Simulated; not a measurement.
Consider Mo in the bcc (W type) structure (space group Im-3m, No. 229; a = 3.1506 Å).

The other end (x = 1) is Cr in the bcc (W type) structure (space group Im-3m, No. 229; non-magnetic): 11.32 Å³/atom, gap zero.

All numbers come from Kohn–Sham DFT with the r2SCAN functional, run with PAW and 500 eV plane waves, scalar-relativistic without spin-orbit coupling.

Base values:

The magnetic state is not spin-polarised and the shortest interatomic distance is 2.729 Å.

The change: a fraction x = 0.75 of the Mo sites is given to Cr, ordered in a cell of 4 atoms (starting symmetry P4/mmm) and fully relaxed.

Starting cell:

```yaml
crystal:
  lattice:
    - [0.00000, -2.91640, 0.00000]
    - [0.00000, 0.00000, -2.91640]
    - [5.83281, 0.00000, 0.00000]
  atoms:
    - { symbol: Cr, position: [0.00000, 0.00000, 0.00000] }
    - { symbol: Cr, position: [0.50000, 0.50000, 0.75000] }
    - { symbol: Mo, position: [0.00000, 0.00000, 0.50000] }
    - { symbol: Cr, position: [0.50000, 0.50000, 0.25000] }
```

Predict the new magnetic state.

The magnetic state becomes ferrimagnetic, with opposed site moments that nearly cancel: -2.5 and +1.9 μB on Cr, -1.0 μB on Mo, and 0.15 μB per cell in total (base: not spin-polarised). r2SCAN tends to overstate moments in itinerant magnets, so the real ones may be much smaller or absent.

What does the calculation give for the shortest interatomic distance after the change?

The shortest interatomic distance drops by 0.138 Å, from 2.729 Å to 2.591 Å.

Other magnetic orders, which the real material may have, were not ruled out. These are small ordered cells, not random alloys; other orderings at the same x differ. Stability against distortions was not tested. Seeded moments were not kept for x(Cr) = 0.75, 4 atoms, P4/mmm and Mo → Cr. Spin-polarised in the final run: Cr3Mo; the other runs are not. Real Cr is antiferromagnetic at low temperature and ambient pressure, an order that the one-atom cell of the Cr end can't hold. Energies and volumes of the magnetic alloy therefore can't be fairly set against that non-magnetic end.
